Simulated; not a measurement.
# Step by step: energy of one form of C over another

Consider the energy of one form of C over another. The value is E(A) − E(B), in meV per atom.

A: C (C2/c), 8 atoms in the cell; this is a structure built by hand that this text hasn't matched to a measured one.
```
C
1.0
    2.70660     0.00000    -3.57242
    4.60502     0.00000    -0.50886
    2.30251    -4.44935    -0.25443
C
8
Cartesian
  4.81299  -0.49488  -1.99885
  4.80114  -3.95447  -2.33685
  1.14533  -0.49488  -0.29621
  8.46880  -3.95447  -4.03949
  5.29209  -0.74692  -3.45695
  4.32204  -3.70243  -0.87876
  3.37283  -0.74692  -2.41054
  6.24130  -3.70243  -1.92517
```

B: C (graphite, P6₃/mmc), 4 atoms in the cell. Conventional cell: a = b = 2.465 Å, c = 6.741 Å, α = β = 90.00°, γ = 120.00°.

The program with PAW potentials; structures come from PBE+D3(BJ) relaxations, nuclei static, no net charge. The program runs with its PAW set soft_1. Other levels take these structures. The lattices are those relaxed with PBE+D3(BJ), so at other levels the solids can be strained, which adds to the spread. Space groups of crystals are read within 0.01 Å. No phonons were computed, so the higher form may be unstable once its symmetry is let go.

Total energies of the cells in eV, at zero smearing width. They compare only within one column; the weights balance every element.

```json
[
 {"cell": "A: C (C2/c)", "atoms": "8", "weight": "+1", "PBE+D3(BJ)": "-1995.49349", "LDA": "-1930.92892"},
 {"cell": "B: C (graphite)", "atoms": "4", "weight": "−2", "PBE+D3(BJ)": "-1004.33948", "LDA": "-971.92984"}
]
```

PBE+D3(BJ): (-1995.49349) − 2 × (-1004.33948) = 13.185 eV; dividing by 8 atoms gives 1648 meV/atom.

LDA: (-1930.92892) − 2 × (-971.92984) = 12.931 eV; dividing by 8 atoms gives 1616 meV/atom.

What follows from the PBE+D3(BJ) value: Against the thermal energy at 300 K, k_BT = 25.9 meV, the difference of 1648.2 meV per atom is 64 k_BT. To turn the order at 1000 K, where k_BT = 86.2 meV, the higher one would need 19 k_B per atom more entropy.
